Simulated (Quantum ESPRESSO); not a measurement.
Relaxation of the atoms of C (Fd-3m, 2 atoms in the cell) at several settings

```
C
1.0
    0.00000     1.82364     1.82364
    1.82364     0.00000     1.82364
    1.82364     1.82364     0.00000
C
2
Direct
  0.50000   0.50000   0.50000
  0.75000   0.75000   0.75000
```

Base: PBEsol, PseudoDojo standard norm-conserving (PBESOL) pseudopotentials run with Quantum ESPRESSO. Its settings: ecutwfc = 85 Ry; occupations = smearing; smearing = gaussian; degauss = 0.0036749 Ry; potentials = {C: C.upf}; K_POINTS = automatic 10 10 10 0 0 0; conv_thr = 1e-11 Ry; mixing_beta = 0.3. Starting volume 6.06 Å³ per atom.

Each line gives the change from the base single point and the result:

- atoms moved at random; calculation: scf → relax; tprnfor: true → default; tstress: true → default; forc_conv_thr: default → 0.0039 Ry/bohr: largest force (vector length) 0.002 eV/Å; relaxation steps 3; free energy against the base single point 0.0 meV/atom.
- atoms moved at random; calculation: scf → relax; tprnfor: true → default; tstress: true → default; forc_conv_thr: default → 0.0012 Ry/bohr: largest force (vector length) 0.002 eV/Å; relaxation steps 3; free energy against the base single point 0.0 meV/atom.
- atoms moved at random; calculation: scf → relax; tprnfor: true → default; tstress: true → default; forc_conv_thr: default → 0.00019 Ry/bohr: largest force (vector length) 0.002 eV/Å; relaxation steps 3; free energy against the base single point 0.0 meV/atom.

The starting cell comes from a database of computed structures (which also holds hypothetical and non-ambient phases and stackings), without a prior relaxation at this level. Its lattice was rescaled by a random factor within 2.5 % of one.
